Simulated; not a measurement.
**CaFe$_{2}$P$_{2}$ (space group I4/mmm, No. 139; non-magnetic)**

```xyz
5
Lattice="-1.8932 1.8932 4.8208 1.8932 -1.8932 4.8208 1.8932 1.8932 -4.8208" Properties=species:S:1:pos:R:3 pbc="T T T"
Ca     0.0000     0.0000     0.0000
Fe     1.8932     0.0000     2.4104
Fe     0.0000     1.8932     2.4104
P      0.0000     0.0000     6.1509
P      0.0000     0.0000     3.4907
```

Computed with PBEsol, PAW, 420 eV (scalar-relativistic without spin-orbit coupling). k-mesh 16×16×16 (Γ-centred); smearing 0.05 eV (Fermi–Dirac).

| Quantity | Result |
|---|---|
| Volume per atom | 13.82 Å³ |
| Density | 5.13 g/cm³ |
| Band gap | zero |
| Total energy | -2435.267 eV/atom (σ→0; compares only within this code and set-up) |

Stability against distortions was not tested. Starting moments died away, wholly or in part, for the base; another magnetic solution may exist. All final runs are without spin polarisation.
